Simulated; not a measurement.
Start of a relaxation of a bare Au wire along [111], 13 atoms a period:

```xyz
13
Lattice="16.5000 0.0000 0.0000 0.0000 17.0000 0.0000 0.0000 0.0000 7.2053" Properties=species:S:1:pos:R:3 pbc="T T T"
Au     5.7025     7.0292     7.2053
Au     5.7025     9.9708     7.2053
Au     6.5517     8.5000     2.4018
Au     7.4008     7.0292     4.8036
Au     7.4008     9.9708     4.8036
Au     8.2500     5.5584     7.2053
Au     8.2500     8.5000     0.0000
Au     8.2500    11.4416     0.0000
Au     9.0992     7.0292     2.4018
Au     9.0992     9.9708     2.4018
Au     9.9483     8.5000     4.8036
Au    10.7975     7.0292     0.0000
Au    10.7975     9.9708     0.0000
```

Level of theory: PBE (plane waves to 420 eV, PAW). Mesh 1×1×10. No spin polarisation. It repeats along c; a and b span vacuum. An idealised model, cut from the bulk lattice. Values not marked SOC lack spin–orbit coupling. Fermi–Dirac width 0.05 eV. Atoms and the period are free.

Q: What does it relax into, and how much energy is released?

A: The free energy falls by 1.416 eV a period.

```xyz
13
Lattice="16.5000 0.0000 0.0000 0.0000 17.0000 0.0000 0.0000 0.0000 6.4816" Properties=species:S:1:pos:R:3 pbc="T T T"
Au     5.7820     7.0752     6.4816
Au     5.7820     9.9248     6.4816
Au     6.4021     8.5000     2.2535
Au     7.3261     6.8997     4.2281
Au     7.3261    10.1003     4.2281
Au     8.2500     5.6502     6.4816
Au     8.2500     8.5000     0.0000
Au     8.2500    11.3498     0.0000
Au     9.1739     6.8997     2.2535
Au     9.1739    10.1003     2.2535
Au    10.0979     8.5000     4.2281
Au    10.7180     7.0752     0.0000
Au    10.7180     9.9248     0.0000
```
